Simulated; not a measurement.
Base system: KNbO3 (space group P4mm, No. 99; a = 3.993 Å, c = 4.223 Å).

Computed with an electronic-structure code, PBE, PAW, cutoff 420 eV, spin-orbit coupling left out.

One change was made to it. Results:

The c/a ratio shrinks by 0.044, from 1.058 to 1.014; the density rises by 0.33 g/cm³, from 4.44 g/cm³ to 4.77 g/cm³.

**Question.** Which change produced these results?
A. pressure −2 GPa
B. pressure 9 GPa
C. pressure 1.8 GPa

**Answer.** B, pressure 9 GPa. For comparison, the c/a ratio in the other runs: pressure 1.8 GPa gives 1.039; pressure −2 GPa gives 1.460.

Load acts through the strain it causes; cell and atoms are relaxed under it. No phonon test of stability was made. Competing high-pressure phases were not computed. This is not the structure that KNbO3 has at room temperature and ambient pressure.
